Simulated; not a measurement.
Here is the system:

Host crystal: monolayer 1H MoS2, with a band gap (PBE, scalar-relativistic without spin-orbit coupling).

End structure of NH3 on monolayer 1H MoS2, one in a 3x3 cell, started at the site 'bridge S-S (span 3.2 Å)':

```
CELL_PARAMETERS angstrom
      9.55396     0.00000     0.00000
     -4.77698     8.27397     0.00000
      0.00000     0.00000    22.50000
ATOMIC_POSITIONS crystal
  Mo 0.11093 0.22215 0.50012
  Mo 0.11091 0.55545 0.50017
  Mo 0.11105 0.88883 0.50016
  Mo 0.44443 0.22221 0.50014
  Mo 0.44444 0.55556 0.50000
  Mo 0.44440 0.88888 0.50013
  Mo 0.77784 0.22226 0.50020
  Mo 0.77780 0.55545 0.50005
  Mo 0.77776 0.88890 0.50001
  S  0.22215 0.11113 0.56960
  S  0.22241 0.44454 0.56951
  S  0.22216 0.77771 0.56962
  S  0.55556 0.11111 0.56963
  S  0.55558 0.44453 0.56952
  S  0.55559 0.77771 0.56951
  S  0.88868 0.11081 0.56957
  S  0.88877 0.44445 0.56966
  S  0.88872 0.77768 0.56954
  S  0.22215 0.11105 0.43070
  S  0.22201 0.44437 0.43064
  S  0.22212 0.77771 0.43071
  S  0.55559 0.11113 0.43071
  S  0.55552 0.44429 0.43061
  S  0.55546 0.77785 0.43059
  S  0.88884 0.11120 0.43061
  S  0.88889 0.44432 0.43064
  S  0.88900 0.77776 0.43062
  N  0.02430 0.31589 0.71930
  H  0.10742 0.28511 0.70574
  H  0.08824 0.42655 0.73910
  H  0.95807 0.23618 0.75211
```

Set-up: 31 atoms; mesh 2x2x1; 0.01 eV smearing; dipole correction on; single point; no symmetry held, on the structure that PBE left; no spin, no spin-orbit, no U, no dispersion correction. At the end no host atom lies within bonding distance. In PBE it is, or lies within 0.03 eV of, the lowest of the starts that converged; the order may differ at this level.

A negative adsorption energy means that the adsorbate is more stable on the surface than in its reference.

Problem. What is the computed adsorption energy against NH3(g) at the same level (unnamed code with HSE06, at the PBE geometry)?

Solution. -0.019 eV

Problem. What is the computed change of the step from the bottom to the top vacuum level, against the clean slab (HSE06, at the PBE geometry)?

Solution. -0.56 eV
